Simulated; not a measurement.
Band offsets of CdS less MgSe at a (001) junction, both in the zinc blende type (MgSe and CdS held in this type, which need not be the stable form) on the lattice of MgSe, plain interfaces, from a 6/6 superlattice relaxed at PBE. Every level ran on that geometry; hybrids on coarser meshes.

Levels used, each named beside its values: PBE (plane waves to 420 eV, PAW); HSE06 (plane waves to 420 eV, PAW). Geometries and values that name no level are of the first. Scalar-relativistic, without spin–orbit coupling; PBE gaps are too small against experiment. Its k-point mesh 6×6×1, Fermi–Dirac width 0.01 eV. HSE06 ran on meshes of its own (5×5×4, 4×4×1); its edges and gaps are taken over the mesh and over extra points off it, mostly where PBE has its edges.

```json
[
 {"level": "PBE", "valence offset (eV)": "+0.34", "conduction offset (eV)": "–", "alignment": "–"},
 {"level": "HSE06 edges, PBE line-up", "valence offset (eV)": "…", "conduction offset (eV)": "…", "alignment": "…"},
 {"level": "HSE06", "valence offset (eV)": "…", "conduction offset (eV)": "…", "alignment": "–"}
]
```

**Question.** Some entries are withheld; supply them.

**Answer.** 
- HSE06 edges, PBE line-up, valence offset (eV): +0.35
- HSE06 edges, PBE line-up, conduction offset (eV): -1.18
- HSE06 edges, PBE line-up, alignment: type I
- HSE06, valence offset (eV): +0.30
- HSE06, conduction offset (eV): -1.23

Against the last row, PBE's valence offset differs by +0.04 eV (PBE less that row).
